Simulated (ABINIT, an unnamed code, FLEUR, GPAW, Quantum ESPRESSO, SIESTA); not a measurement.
Code comparison for NiSb (P6_3/mmc, 8 atoms in the cell)

Self-consistent single point, at a second geometry (lattice scaled by 0.98). First geometry:

```
CELL_PARAMETERS angstrom
      3.60158     0.00000     0.00000
     -1.80079     3.11906     0.00000
      0.00000     0.00000    12.15039
ATOMIC_POSITIONS crystal
  Ni 0.33333 0.66667 0.12500
  Ni 0.66667 0.33333 0.62500
  Ni 0.66667 0.33333 0.87500
  Ni 0.33333 0.66667 0.37500
  Sb 0.00000 0.00000 0.00000
  Sb 0.00000 0.00000 0.50000
  Sb 0.33333 0.66667 0.75000
  Sb 0.66667 0.33333 0.25000
```
Moments meant for the start (each program seeds them in its own way; μB, in the order of the atoms Ni Ni Ni Ni Sb Sb Sb Sb): 2.0 2.0 2.0 2.0 0.0 0.0 0.0 0.0.

Shared settings, as the unnamed code writes them: kpoints.mp_grid.grid = 4 4 1; scf.occupations.method = gaussian; scf.occupations.width = 0.136 eV. Potentials and cutoffs stand in the table.

```
code                                                                                                                                model  ΔF from the first geometry (meV/atom)  pressure (GPa)  largest force (eV/Å)           cutoff
----------------  -----------------------------------------------------------------------------------------------------------------------  -------------------------------------  --------------  --------------------  ---------------
unnamed                                                                                                                    PBE, PAW files                                   78.8           17.73                 0.626          default
Quantum ESPRESSO                                                                          PBE, PSlibrary ultrasoft (PBE) pseudopotentials                                   81.3           17.82                 0.646            50 Ry
ABINIT                                                                                                        PBE, PAW (JTH v2.0 PBE PAW)                                   79.0           13.04                 0.616           816 eV
GPAW                                                                                         PBE, GPAW PAW datasets PBE (gpaw-data 1.0.1)                                   78.4           17.78                 0.643           800 eV
SIESTA            GGA PBE, numerical atomic orbitals DZP, PseudoDojo PBE standard norm-conserving potentials (rewritten from UPF to PSML)                                   70.4           16.63                 0.737      grid 350 Ry
FLEUR                                                                        PBE, all-electron FLAPW (FLEUR), scalar-relativistic valence                                      –               –                 0.623  Kmax 3.5 1/bohr
```

For Quantum ESPRESSO (by 0.4 GPa) and ABINIT (by 4.6 GPa) the energy change implies a higher mean pressure, against the two pressures, than for the other programs. Finite-basis (Pulay) stress can cause a small mismatch of this kind. ABINIT's is too large to put down to that without a test of the cutoff: its printed pressure disagrees with its own energy change, for a reason not determined here, and should not be read as what PBE gives.

A dash marks a value that a program does not give, or that is left out as unsure.

On the unnamed code's run: spin-orbit coupling is off. The starting moments vanished: the run ended non-magnetic, which need not be the lowest state. The program warned that a starting moment was not kept.

The spread over the programs that give each value: ΔF from the first geometry within 10.9 meV/atom; pressure within 4.78 GPa; largest force within 0.121 eV/Å.

SIESTA uses small atom-centred bases, whose incompleteness enters pressures, forces and empty levels differently from a plane-wave cutoff. FLEUR treats all electrons, but the usual bases taken here (sphere radii, linearisation, local orbitals, empty states) were not tested for convergence, so the values are no reference for the others. The unnamed code's pressure is given at a fixed set of plane waves, as the other plane-wave codes print theirs; with its correction for the finite basis it is 17.78 GPa. In the pressure, ABINIT (by 4.71) and SIESTA (by 1.12) lie more than 1 GPa from the median of the plane-wave programs. In the force vectors, SIESTA (by 0.102) lies more than 0.08 eV/Å from the median of the plane-wave programs.

The shared mesh is coarse (it stands for a supercell whose shortest vector is 12 Å), so the values are not converged in it.

The starting cell was generated: these elements placed on a structure prototype, without a prior relaxation; it need not be a known phase or ordering of this composition. Its lattice was rescaled by a random factor within 2.5 % of one. For this run, on top of that: lattice scaled by 0.98.

Left out of this page: Elk (not drawn, or without a comparable value).

Keys are those of the unnamed code.
